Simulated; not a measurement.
We look at the surface energy of the Sb(1 0 -1 -2) slab, the mean of its two faces. Reaction: 12 Sb (R-3m) → cell A.

Cell A: a slab of Sb (R-3m) cut along (1 0 -1 -2), 12 atoms, rectangular cell of 4.32 × 4.45 Å (19.2 Å²), symmetry Pmna, 15.2 Å thick under 17 Å of vacuum, in-plane vectors held at the crystal's; planes from bottom to top: Sb2 × 6; all atoms within 0.5 Å of the crystal's sites, but the whole film has rearranged: its planes are flat and unevenly spaced, where the crystal's are buckled and evenly spaced, so the surface energy includes this change and holds for this thin film, not for a thick crystal; spin state with PBE: run without spin, k-point mesh 7×7×1.
```
CELL_PARAMETERS angstrom
      4.32348     0.00000     0.00000
      0.00000     4.44840     0.00000
      0.00000     0.00000    31.70522
ATOMIC_POSITIONS crystal
  Sb 0.50000 0.14456 0.26051
  Sb 0.00000 0.57624 0.26051
  Sb 0.00000 0.63864 0.35293
  Sb 0.50000 0.08204 0.35292
  Sb 0.50000 0.14295 0.45219
  Sb 0.00000 0.57809 0.45218
  Sb 0.00000 0.64274 0.54782
  Sb 0.50000 0.07789 0.54781
  Sb 0.50000 0.13880 0.64708
  Sb 0.00000 0.58220 0.64707
  Sb 0.00000 0.64460 0.73949
  Sb 0.50000 0.07628 0.73949
```

Reference: Sb (R-3m), 2 atoms in the cell, a perfect crystal on lattice vectors that match the other cells', k-point mesh 7×7×10 on the run's own vectors.

All numbers come from an electronic-structure code, plane waves with PAW, the program's default PAW set, cutoff 420 eV, 500 eV for r2SCAN. The structures are at rest with PBE+D3(BJ), within the held lattices; other levels are single points on them. HSE06 runs on coarser k-point meshes, mended by the PBE difference between the two meshes. Neutral cells; Fermi-Dirac smearing of at most 0.05 eV in the solids, energies taken to zero width. The lattices are those relaxed with PBE+D3(BJ), so at other levels the solids can be strained, which adds to the spread. A dispersion term (D3(BJ), or D4 for r2SCAN) was computed beside these levels and is taken off wherever the name lacks it. No zero-point or thermal terms. Cells are local rest points, mostly with their start's symmetry. The runs are scalar-relativistic, without spin-orbit coupling. No correction for cell size.

What value does r2SCAN+D4 give?

0.38 J/m², for 12 Sb (R-3m) → cell A.

What do the other levels give, and how wide is the spread?


| Level | value (J/m²) | less r2SCAN+D4 |
|---|---|---|
| PBE | 0.23 | -0.15 |
| PBE+D3(BJ) | 0.50 | 0.12 |
| HSE06 | 0.27 | -0.11 |

The levels span 0.27 J/m², from PBE (0.23) to PBE+D3(BJ) (0.50).
